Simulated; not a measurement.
# Response to strain in KNbO3

Take KNbO$_{3}$ in the cubic perovskite structure (space group Pm-3m, No. 221; a = 3.987 Å) as the base. Axes: x, y, z lie along the cube axes.

Strains are applied to the cell and any free atomic positions relax; under biaxial strain the out-of-plane vector relaxes too; under stress the whole cell relaxes.

The values are results of PBEsol, PAW, 420 eV (without spin-orbit coupling), earlier PAW set, not measurements.

Notes on the quantities. energy relative to the base: free energy F.

| change | gap character | volume per atom | energy relative to the base | smallest direct gap | band gap |
|---|---|---|---|---|---|
| base | indirect, R → Γ | 12.67 Å³ | 0 meV/atom | 2.18 eV | 1.53 eV |
| biaxial strain +2.70 %, plane normal [001], relaxed out of plane | indirect, A → Γ | 13.24 Å³ | +25 meV/atom | 2.07 eV | 1.40 eV |
| isotropic strain +1.92 % | indirect, R → Γ | 13.42 Å³ | +23 meV/atom | 2.08 eV | 1.42 eV |
| tensor shear ε_xy = +0.79 % | indirect, T → Γ | 12.67 Å³ | +0.9 meV/atom | 2.13 eV | 1.51 eV |
| tensor shear ε_yz = −1.62 % | indirect, T → Γ | 12.67 Å³ | +3.9 meV/atom | 2.07 eV | 1.48 eV |
| uniaxial stress, 2 GPa tension along x | indirect, A → Γ | 12.72 Å³ | +0.4 meV/atom | 2.17 eV | 1.52 eV |
| uniaxial stress, 1 GPa tension along x | indirect, A → Γ | 12.70 Å³ | +0.1 meV/atom | 2.18 eV | 1.53 eV |

Beyond what the load breaks, stability against distortions was not tested. Many cubic perovskites are stable only at high temperature; tilts and polar distortions were not tested. This is not the structure that KNbO3 has at room temperature and ambient pressure. Labels are those of the standard path for the cell's own space group.
